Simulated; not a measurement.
Point defect Al vacancy + 1 H in metastable zinc-blende AlN

Method: PBE, PAW (plane waves to 420 eV). Cell: 64 sites, 2×2×2; final energies on a 2×2×2 shifted mesh. Sites at the start: the Al site; 1 H on the vacancy's neighbours. Charged cells carry a point-charge image correction with potential alignment at far atoms. Dielectric constants: PBE linear response of the host. Host gap at this level: 3.31 eV. Finite-size and sampling errors can reach tenths of an eV here. Levels are measured in PBE's own, too narrow, gap. Spin–orbit coupling is left out. Each state is the lowest found from its start.

Formation energies E_f are given with the Fermi level at the valence-band maximum. Chemical conditions: Al-rich (Δμ(Al) = 0.00 eV, Δμ(H) = -0.003 eV, bounded by AlH3 (R-3c); only phases computed here count, gases as isolated molecules at 0 K); N-rich (Δμ(Al) = -2.69 eV, Δμ(H) = -0.34 eV, bounded by NH3 molecule; only phases computed here count, gases as isolated molecules at 0 K). Reference phases: Al: fcc Al, H: H2 molecule in a box.

| charge | moment (μB) | largest move off a lattice site (Å) | image correction with alignment (eV) | E_f, Al-rich (eV) | E_f, N-rich (eV) | above the lowest spin state (eV) |
|---|---|---|---|---|---|---|
| +1 | 1.0 | 0.28 | -0.04 | 6.31 | 3.95 | 0.00 |
| 0 | 0 in all, 0.51 on one atom | 0.29 | 0.01 | 6.70 | 4.34 | 0.00 |
| 0† | not spin-polarised | 0.21 | 0.00 | 6.95 | 4.59 | 0.25 |
| −1† | 1.0 | 0.18 | 0.49 | – | – | 0.00 |
| −2 | not spin-polarised | 0.16 | 1.44 | 9.78 | 7.42 | 0.00 |

† Not settled in this cell, so no transition level is drawn from it: charge −1 and the charge 0 state without spin polarisation, each with a level filled in part.

Starting moments that weren't kept: charge 0 began with 2 μB and ended with 0.0. So no state with 2 μB was compared for charge 0, and for charge +1 only a start at 1 μB was tried, not 3 μB. High-spin states of these two charges could lie lower.

Transition levels above the valence-band maximum: ε(+1/0) = 0.40 eV. With a charge missing or unsettled, these needn't be thermodynamic levels.

Flagged in the runs: a doubtful potential alignment.
